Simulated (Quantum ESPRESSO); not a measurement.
Sensitivity of a calculation on Mo2P2O11 (P-1, 30 atoms in the cell) to its settings

```
CELL_PARAMETERS angstrom
      6.46152     0.00000     0.00000
      0.01327     7.63516     0.00000
      0.02671     2.40724     8.86660
ATOMIC_POSITIONS crystal
  Mo 0.24673 0.39140 0.70494
  Mo 0.75327 0.60860 0.29506
  Mo 0.24783 0.18417 0.13931
  Mo 0.75217 0.81583 0.86069
  P  0.74881 0.07001 0.11629
  P  0.25119 0.92999 0.88371
  P  0.74890 0.49077 0.67069
  P  0.25110 0.50923 0.32931
  O  0.25472 0.98236 0.03775
  O  0.74528 0.01764 0.96225
  O  0.24039 0.04251 0.31557
  O  0.75961 0.95749 0.68443
  O  0.75322 0.90642 0.25110
  O  0.24678 0.09358 0.74890
  O  0.06251 0.63874 0.30489
  O  0.93749 0.36126 0.69511
  O  0.75812 0.37632 0.35798
  O  0.24188 0.62368 0.64202
  O  0.05846 0.80318 0.89203
  O  0.94154 0.19682 0.10797
  O  0.44347 0.63352 0.30690
  O  0.55653 0.36648 0.69310
  O  0.75152 0.63674 0.52013
  O  0.24848 0.36326 0.47987
  O  0.24872 0.35620 0.90667
  O  0.75128 0.64380 0.09333
  O  0.75048 0.58785 0.80401
  O  0.24952 0.41215 0.19599
  O  0.55582 0.19461 0.11569
  O  0.44418 0.80539 0.88431
```

Base run A: PBEsol, GBRV 1.5 ultrasoft (PBESOL) pseudopotentials (Quantum ESPRESSO), self-consistent single point.

Its settings: ecutwfc = 40 Ry; ecutrho = 320 Ry; occupations = smearing; smearing = gaussian; degauss = 0.00147 Ry; potentials = {Mo: mo_pbesol_v1.uspp.F.UPF, P: p_pbesol_v1.5.uspp.F.UPF, O: o_pbesol_v1.2.uspp.F.UPF}; K_POINTS = automatic 2 2 2 0 0 0; conv_thr = 1e-10 Ry.

The starting cell comes from a database of computed structures (which also holds hypothetical and non-ambient phases and stackings), without a prior relaxation at this level. Its lattice was rescaled by a random factor within 2.5 % of one. In the base run, with a pressure of about -7 GPa the cell is away from its equilibrium volume at this level. In the base run, forces exceed 1 eV/Å.

ΔF is the free energy per atom less that of run A. 

Run A gave: pressure (GPa) -7.36; largest force (eV/Å) 1.760; gap on the mesh (eV) 1.647.

Runs:
- B: nbnd: default → 112
- C: degauss: 0.00147 Ry → 0.058799 Ry
- D: ecutrho: 320 Ry → 80 Ry
- E: nosym: default → true

What does run C change against A?

The free energy falls by 2.6 meV/atom, the pressure goes from -7.36 to -7.12 GPa, the largest force goes from 1.760 to 1.745 eV/Å and the gap on the mesh goes from 1.647 to 1.787 eV.

| run | ΔF (meV/atom) | pressure (GPa) | largest force (eV/Å) | gap on the mesh (eV) |
|---|---|---|---|---|
| A | 0.00 | -7.36 | 1.760 | 1.647 |
| B | 0.00 | -7.36 | 1.760 | 1.647 |
| C | -2.6 | -7.12 | 1.745 | 1.787 |
| D | -43.3 | -4.93 | 1.772 | 1.648 |
| E | 0.00 | -7.36 | 1.760 | 1.647 |
